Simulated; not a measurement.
On AlN-wz (100, AlN face) the hole barrier is 1.92 eV under In (101) and 2.40 eV under WSi2 (001).

Plane-wave PAW runs of the program at PBE, 420 eV, without spin–orbit coupling and spin-polarised for magnetic metals alone: periodic stacks cut from bulk faces, the metal strained to the host, one local minimum each, barriers from the potential line-up.

Task: By thermionic emission alone, how do the saturation currents of the two p-type contacts compare at 300 K (kT = 25.85 meV)?

Result: J0 = A* T² exp(−φ/kT) with one A* for the host, so the ratio is exp[(2.40 − 1.92) / 0.02585] = exp(18.6), about 10^8.1 in favour of In. An error of 0.1 eV in either barrier moves this by a factor of about 50, and tunnelling and image lowering are left out.
